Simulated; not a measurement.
Data:

Host crystal: wurtzite GaN, with a band gap (PBE, scalar-relativistic without spin-orbit coupling).

End structure of La on a Ga site (middle of the slab) in a 2x2 cell of the 1x1 (10-10) surface of wurtzite GaN (cut with top plane Ga + N):

```yaml
crystal:
  lattice:
    - [6.43695, 0.00000, 0.00000]
    - [0.00000, 10.48619, 0.00000]
    - [0.00000, 0.00000, 28.50000]
  atoms:
    - { symbol: Ga, position: [0.25000, 0.51406, 0.34683] }
    - { symbol: Ga, position: [0.25000, 0.01406, 0.34683] }
    - { symbol: Ga, position: [0.75000, 0.51406, 0.34683] }
    - { symbol: Ga, position: [0.75000, 0.01406, 0.34683] }
    - { symbol: N, position: [0.25000, 0.18665, 0.33765] }
    - { symbol: N, position: [0.25000, 0.68665, 0.33765] }
    - { symbol: N, position: [0.75000, 0.18665, 0.33765] }
    - { symbol: N, position: [0.75000, 0.68665, 0.33765] }
    - { symbol: Ga, position: [0.00000, 0.24634, 0.36591] }
    - { symbol: Ga, position: [0.00000, 0.74634, 0.36591] }
    - { symbol: Ga, position: [0.50000, 0.24634, 0.36591] }
    - { symbol: Ga, position: [0.50000, 0.74634, 0.36591] }
    - { symbol: N, position: [0.00000, 0.43417, 0.36879] }
    - { symbol: N, position: [0.00000, 0.93417, 0.36879] }
    - { symbol: N, position: [0.50000, 0.43417, 0.36879] }
    - { symbol: N, position: [0.50000, 0.93417, 0.36879] }
    - { symbol: Ga, position: [0.99665, 0.50890, 0.43684] }
    - { symbol: Ga, position: [0.99507, 0.99383, 0.43710] }
    - { symbol: Ga, position: [0.50335, 0.50890, 0.43684] }
    - { symbol: Ga, position: [0.50493, 0.99383, 0.43710] }
    - { symbol: N, position: [0.97761, 0.17694, 0.43158] }
    - { symbol: N, position: [0.99752, 0.69486, 0.43542] }
    - { symbol: N, position: [0.52239, 0.17694, 0.43158] }
    - { symbol: N, position: [0.50248, 0.69486, 0.43542] }
    - { symbol: La, position: [0.25000, 0.24719, 0.47429] }
    - { symbol: Ga, position: [0.25000, 0.74817, 0.46881] }
    - { symbol: Ga, position: [0.75000, 0.24430, 0.46690] }
    - { symbol: Ga, position: [0.75000, 0.74872, 0.46899] }
    - { symbol: N, position: [0.25000, 0.46873, 0.46922] }
    - { symbol: N, position: [0.25000, 0.94183, 0.47107] }
    - { symbol: N, position: [0.75000, 0.43572, 0.46837] }
    - { symbol: N, position: [0.75000, 0.93455, 0.47095] }
    - { symbol: Ga, position: [0.25000, 0.50426, 0.53718] }
    - { symbol: Ga, position: [0.25000, 0.98924, 0.54107] }
    - { symbol: Ga, position: [0.75000, 0.49300, 0.53554] }
    - { symbol: Ga, position: [0.75000, 0.99610, 0.53695] }
    - { symbol: N, position: [0.25000, 0.17134, 0.55201] }
    - { symbol: N, position: [0.25000, 0.69140, 0.53626] }
    - { symbol: N, position: [0.75000, 0.18606, 0.53609] }
    - { symbol: N, position: [0.75000, 0.68194, 0.53474] }
    - { symbol: Ga, position: [0.99408, 0.24583, 0.57245] }
    - { symbol: Ga, position: [0.99568, 0.74778, 0.56706] }
    - { symbol: Ga, position: [0.50592, 0.24583, 0.57245] }
    - { symbol: Ga, position: [0.50432, 0.74778, 0.56706] }
    - { symbol: N, position: [0.00062, 0.43399, 0.56787] }
    - { symbol: N, position: [0.99363, 0.93317, 0.57038] }
    - { symbol: N, position: [0.49938, 0.43399, 0.56787] }
    - { symbol: N, position: [0.50637, 0.93317, 0.57038] }
    - { symbol: Ga, position: [0.00024, 0.49367, 0.63722] }
    - { symbol: Ga, position: [0.99722, 0.99277, 0.63976] }
    - { symbol: Ga, position: [0.49976, 0.49367, 0.63722] }
    - { symbol: Ga, position: [0.50278, 0.99277, 0.63976] }
    - { symbol: N, position: [0.99314, 0.18115, 0.64028] }
    - { symbol: N, position: [0.99979, 0.68068, 0.63431] }
    - { symbol: N, position: [0.50686, 0.18115, 0.64028] }
    - { symbol: N, position: [0.50021, 0.68068, 0.63431] }
    - { symbol: Ga, position: [0.25000, 0.25916, 0.65864] }
    - { symbol: Ga, position: [0.25000, 0.76047, 0.65617] }
    - { symbol: Ga, position: [0.75000, 0.26367, 0.66314] }
    - { symbol: Ga, position: [0.75000, 0.75881, 0.65735] }
    - { symbol: N, position: [0.25000, 0.43292, 0.66503] }
    - { symbol: N, position: [0.25000, 0.93241, 0.66643] }
    - { symbol: N, position: [0.75000, 0.43791, 0.66629] }
    - { symbol: N, position: [0.75000, 0.93035, 0.66846] }
```

Set-up: 64 atoms, 9.3 Å thick at the start (thin: gaps and levels are the slab's own); mesh 3x2x1; 0.01 eV smearing; dipole correction on; 16 atoms held, the rest relaxed; symmetry of the start imposed; no spin, no spin-orbit, no U.

**Question.** Estimate the change of the step from the bottom to the top vacuum level, against the clean slab that PBE run with an electronic-structure code returns for this input.

**Answer.** -0.19 eV

**Question.** Estimate the formation energy against alpha gallium, fcc La that PBE returns for this input.

**Answer.** 0.49 eV
